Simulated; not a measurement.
Consider AlAs in the zinc blende structure (space group F-43m, No. 216; a = 5.678 Å).

Computed with DFT with r2SCAN, PAW potentials and a 500 eV plane-wave cutoff, no spin-orbit coupling.

Base values:

| Property | Value |
|---|---|
| Band gap | 1.82 eV |
| Gap character | indirect, Γ → X |

Modification: Sb takes the place of As on all its sites; the structure is relaxed again.

Tabulated Pauling electronegativity and covalent radius: As 2.18, 1.19 Å; Sb 2.05, 1.39 Å.

### Question
Predict the new band gap.

### Answer
The band gap shrinks by 0.31 eV, from 1.82 eV to 1.51 eV.

### Question
What does the calculation give for the gap character after the change?

### Answer
The gap character goes from indirect, Γ → X to indirect, Γ → Γ–X (85 % along).

Spin-orbit coupling, missing from the scalar runs, can matter with Sb. Whether these cells are dynamically stable was not tested.
